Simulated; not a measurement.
## The (331) surface of diamond (in the relaxation 1 C–C bonds broke), one H, on a one-bond C at depth 0.0 Å (bottom of the slab: built like the top, H on every dangling bond, free)

Level of theory: PBE (plane waves to 420 eV, PAW).

Set-up: 51 atoms, 10.5 Å thick at the start with caps and adatoms (thin: gaps and levels are the slab's own); mesh 5x4x1; 0.025 eV smearing; dipole correction on; 12 atoms held, the rest relaxed; no symmetry held; spin-polarised, ending with about 1.0 μB a cell; orders that need a larger cell were not tried, no spin-orbit, no U. In PBE it is, or lies within 0.01 eV a 1x1 cell of, the lowest of the 2 structures of its composition computed so far; larger cells were not tried.

```
Property                                                                          Value
-----------------------------------------------  --------------------------------------
gap of the slab on its k-mesh                                                   0.26 eV
highest filled level below the top vacuum level                                 4.15 eV
energy released by relaxation                                                   1.91 eV
magnetic moment of the cell                                                     1.00 μB
cost                                             about 26 core-minutes (a rough figure)
```
